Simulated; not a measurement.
F on the (111) surface of silicon (2x2 Si adatom at T4; a constructed slab, bottom: 4 F on 4 bottom sites), one in a cell of 52 Å²: adsorption energies (eV for each) against ½ F2(g) (plane waves, PAW). Structures relaxed with PBE; the other functionals are single points on them, with slab and gas at the same level. No dispersion, zero-point or thermal terms. Rows are starts at which the adsorbate stayed; left out, since it moved away, changed or didn't bind there, or the run didn't converge: bridge Si-Si (span 4.5 Å); over Si at depth 1.3 Å.

Set-up: 38 atoms, 13.0 Å thick at the start with caps and adatoms under the adsorbate (thin: gaps and levels are the slab's own); mesh 3x3x1; 0.01 eV smearing; dipole correction on; 20 atoms held, the rest relaxed; each run with such symmetry as its start has; spin-polarised, no spin-orbit, no U, no dispersion correction.

```json
[
 {"site": "top Si", "PBE": "-4.20", "RPBE": "-4.22", "r2SCAN": "-4.70"},
 {"site": "top Si #2", "PBE": "-4.43", "RPBE": "-4.33", "r2SCAN": "-4.79"}
]
```

RPBE moves the energies by 0.04 eV on average against PBE and puts 'top Si #2' lowest, as PBE does. r2SCAN moves the energies by -0.43 eV on average against PBE and puts 'top Si #2' lowest, as PBE does.

The program is a quantum-chemistry and plane-wave code.
